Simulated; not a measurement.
Take SiC in the zinc blende structure (space group F-43m, No. 216; a = 4.380 Å) as the base. Axes: x, y, z lie along the cube axes.

The values are results of PBE (PAW; 420 eV plane waves; no spin-orbit coupling), earlier PAW set, not measurements.

For the base:

| Item | Value |
|---|---|
| Electron mass | 0.68 mₑ along k, 0.23 mₑ across (at X) |

It is then changed as follows: tensile biaxial strain of 3.07 % in the plane normal to [001], as in epitaxy on a mismatched substrate; the out-of-plane cell vector and the atoms relax.

**Question.** Predict the new electron mass.

**Answer.** The electron mass changes from 0.68 mₑ along k, 0.23 mₑ across (at X) to 0.64 mₑ along k, 0.25 mₑ across (at X).

**Question.** What happens to the out-of-plane strain?

**Answer.** The out-of-plane strain is -2.11 %.

**Question.** What does the calculation give for the in-plane stress after the change?

**Answer.** The mean in-plane stress (compression positive) comes out as -11.8 GPa.

The levels and masses belong to the bands next to the band gap. Effective masses come from finite differences of ±0.01 Å⁻¹. Along k means along the line from Γ to the band edge. Stability against distortions was not tested.
